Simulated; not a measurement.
How far PBE and r2SCAN part for SnTe, biaxial strain −4.05 %, plane normal [110], relaxed out of plane

Consider SnTe in the rock salt structure (space group Fm-3m, No. 225; a = 6.4093 Å). Axes: x, y, z lie along the cube axes.

(Cell as relaxed with PBE.)

Levels (PAW, earlier PAW set): PBE (420 eV, no spin-orbit coupling); r2SCAN (500 eV, no spin-orbit coupling).

Each level relaxes its own structure.

```json
[
 {"base": "volume per atom", "PBE": "32.91 Å³", "r2SCAN": "32.33 Å³"},
 {"base": "lattice parameter a", "PBE": "6.409 Å", "r2SCAN": "6.371 Å"},
 {"base": "band gap", "PBE": "0.05 eV", "r2SCAN": "0.13 eV"}
]
```

The change: biaxial strain −4.05 %, plane normal [110], relaxed out of plane (Cartesian); in-plane vectors clamped, the third vector and the atoms free.

| quantity | PBE | r2SCAN |
|---|---|---|
| pressure (mean of the normal stresses, compression positive) | 2.7 GPa | [?] |
| volume per atom | 31.11 Å³ | [?] |
| energy relative to the base (free energy F) | +32 meV/atom | [?] |
| band gap | zero | [?] |

**Question.** Predict the r2SCAN column.

**Answer.** 
- pressure (mean of the normal stresses, compression positive), r2SCAN: 2.9 GPa
- volume per atom, r2SCAN: 30.53 Å³
- energy relative to the base (free energy F), r2SCAN: +34 meV/atom
- band gap, r2SCAN: zero

PBE's pressure lies 0.2 GPa below r2SCAN's; PBE's volume per atom lies 0.573 Å³ above r2SCAN's (1.9 %); PBE's energy relative to the base lies 2.2 meV/atom below r2SCAN's; the two agree on the band gap. Neither level is exact; r2SCAN is the comparison here, not a measurement.

With Te present, leaving out spin-orbit coupling can change the band edges. Whether these cells are dynamically stable was not tested. The final runs are not spin-polarised. The zero or small gap of SnTe can change with the level of theory.
